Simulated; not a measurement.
## A computed series for SiC: pressure series

The parent structure is SiC in the wurtzite structure (space group P6_3mc, No. 186; a = 3.0760 Å, c = 5.0478 Å).

Cell and atoms are relaxed at each pressure.

The values are results of PBEsol, PAW, 420 eV (without spin-orbit coupling), not measurements.

```csv
P (GPa),V (Å³/atom)
-1.98,10.434
-1.00,10.387
0.89,10.299
2.09,10.245
4.50,10.140
9.00,9.958
22.50,9.491
30.00,9.270
```

Fit a third-order Birch–Murnaghan equation of state.

Least squares on P(V) = (3B₀/2)[(V₀/V)^(7/3) − (V₀/V)^(5/3)]·[1 + (3/4)(B₀′ − 4)((V₀/V)^(2/3) − 1)] gives V₀ = 10.34 Å³/atom, B₀ = 223 GPa and B₀′ = 3.8.

Between the base and pressure 22.5 GPa the gap moves from 2.12 eV to 1.97 eV, a mean slope of -7.0 meV/GPa.

Load acts through the strain it causes; cell and atoms are relaxed under it. No phonon test of stability was made. No other phases were tried under pressure.
